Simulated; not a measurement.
Related cells compared by their band gap.

Cell A: MgF2 (rutile, P4₂/mnm), 6 atoms in the cell, k-point mesh 12×8×8 on the run's own vectors.
```
CELL_PARAMETERS angstrom
      0.00000     0.00000     3.09410
      4.69852     0.00000     0.00000
      0.00000     4.69852     0.00000
ATOMIC_POSITIONS crystal
  Mg 0.50000 0.50000 0.50000
  Mg 0.00000 0.00000 0.00000
  F  0.00000 0.69642 0.69642
  F  0.00000 0.30358 0.30358
  F  0.50000 0.80358 0.19642
  F  0.50000 0.19642 0.80358
```

Cell B: a sheet of composition MgF2, 3 atoms, hexagonal cell of 3.11 Å (8.4 Å²), symmetry P-3m1, 1.9 Å thick under 16 Å of vacuum, in-plane vectors relaxed; planes from bottom to top: F | Mg | F; a model cell; spin state with PBE: run without spin, k-point mesh 18×18×1.
```
MgF2
1.0
    3.11208     0.00000     0.00000
   -1.55604     2.69514     0.00000
    0.00000     0.00000    18.38058
Mg F
1 2
Direct
  0.00000   0.00000   0.50000
  0.33333   0.66667   0.55123
  0.66667   0.33333   0.44877
```

Computed with an electronic-structure code (plane waves, PAW), its PAW set soft_1, cutoff 420 eV, 500 eV for r2SCAN. The structures are at rest with PBE; other levels are single points on them. Neutral cells; Fermi-Dirac smearing of at most 0.05 eV in the solids, energies taken to zero width. The lattices are those relaxed with PBE, so at other levels the solids can be strained, which adds to the spread. Cells are local rest points, mostly with their start's symmetry. A dispersion term ran beside these levels; it doesn't touch the electrons. Gaps are highest filled to lowest empty Kohn-Sham level on the run's k-point mesh, states of defects and surfaces included; edges off the mesh make the true gap smaller, and under 0.08 eV counts as none.

Q: What does r2SCAN give for the band gap of each cell (eV)?

A: 
```tsv
cell	r2SCAN
A	7.74 (direct)
B	8.46
```

With r2SCAN the value of B exceeds that of A by 0.72 eV.

Q: How do the other levels compare?

A: 
| system | PBE |
|---|---|
| A | 6.83 (direct) |
| B | 7.43 |

With PBE the value of B exceeds that of A by 0.6 eV.

The program is a code for electronic structure.
